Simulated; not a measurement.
# Response to strain in InSb

Start from InSb in the zinc blende structure (space group F-43m, No. 216; a = 6.635 Å).

Strains are applied to the cell and any free atomic positions relax.

Computed with plane-wave PAW DFT at the PBE level (unnamed code 420 eV), without spin-orbit coupling.

Candidates:
(a) isotropic strain −2.00 %
(b) isotropic strain −0.50 %
(c) isotropic strain −2.50 %

Notes on the quantities. energy relative to the base: free energy F.

Question: Order them by energy relative to the base, highest first.

Answer: (c) isotropic strain −2.50 % (+26 meV/atom), (a) isotropic strain −2.00 % (+16 meV/atom), (b) isotropic strain −0.50 % (+1.0 meV/atom)

Stability against distortions was not tested. All final runs are without spin polarisation.
